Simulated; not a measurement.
Defect calculation: Si vacancy + C vacancy + Nb interstitial in 4H silicon carbide

All values below come from PBE, PAW (plane waves to 420 eV). A 3×3×1 supercell of 72 sites was used; the energies come from a 2×2×2 Γ-centred sampling of its zone. Site at the start: a built cluster, 1.9 Å across. Charged cells carry a point-charge image correction with potential alignment at far atoms. Dielectric constants: PBE linear response of the host. Host gap at this level: 2.22 eV. Finite-size and sampling errors can reach tenths of an eV here. Levels are measured in PBE's own, too narrow, gap. Spin–orbit coupling is left out. Each state is the lowest found from its start.

Formation energies E_f are given with the Fermi level at the valence-band maximum. Chemical conditions: C-rich (Δμ(C) = 0.00 eV, Δμ(Si) = -0.41 eV, Δμ(Nb) = -0.86 eV, bounded by Nb5Si3 (I4/mcm); only phases computed here count, gases as isolated molecules at 0 K); Si-rich (Δμ(C) = -0.41 eV, Δμ(Si) = 0.00 eV, Δμ(Nb) = -1.10 eV, bounded by Nb5Si3 (I4/mcm); only phases computed here count, gases as isolated molecules at 0 K). The stable compounds NbC and NbSi2 don't enter these limits, so Δμ(Nb) is too high and the formation energies below are too low for real C-rich and Si-rich conditions; the transition level isn't affected. Reference phases: C: graphite, Nb: bcc Nb, Si: silicon.

The name describes the start: in the relaxed cells Nb sits 0.3 to 0.5 Å from the emptied silicon site, shifted towards the carbon vacancy beside it. The moves in the table leave out this shift of Nb.

| charge | moment (μB) | point group | largest move off a lattice site (Å) | image correction with alignment (eV) | E_f, C-rich (eV) | E_f, Si-rich (eV) | above the lowest spin state (eV) |
|---|---|---|---|---|---|---|---|
| +2† | fractional | – | 0.09 | 0.98 | – | – | 0.00 |
| +2† | fractional | – | 0.09 | 0.98 | – | – | 0.00 |
| +1† | fractional | – | 0.05 | 0.31 | – | – | 0.00 |
| +1† | not spin-polarised | – | 0.05 | 0.31 | – | – | 0.02 |
| 0 | 1.0 | C3v | 0.06 | 0.00 | 4.69 | 4.93 | 0.00 |
| 0 | 1.0 | C3v | 0.06 | 0.00 | 4.69 | 4.93 | 0.00 |
| −1 | not spin-polarised | C3v | 0.08 | 0.06 | 5.92 | 6.17 | 0.00 |
| −1 | 0.0 | C3v | 0.08 | 0.06 | 5.92 | 6.17 | 0.00 |

† Not settled in this cell, so no level is given: charge +2: fractional moment, a level filled in part, level within 0.1 eV of a band edge or past it; charge +1: fractional moment, a level filled in part.

Point groups are those of the whole cell at tolerances of 0.03 and 0.1 Å ("near" where only the looser one holds); none is given for unsettled states.

Starting moments that weren't kept: charge +2 began with 3 μB and ended with 0.5; charge +2 began with 1 μB and ended with 0.5; charge +1 began with 4 μB and ended with 0.5; charge 0 began with 5 μB and ended with 1.0; charge −1 began with 4 μB and ended with 0.0.

Transition levels above the valence-band maximum: ε(0/−1) = 1.24 eV. With a charge missing or unsettled, these needn't be thermodynamic levels.

Flagged in the runs: a host whose relaxation on this sampling wasn't shown to rest.
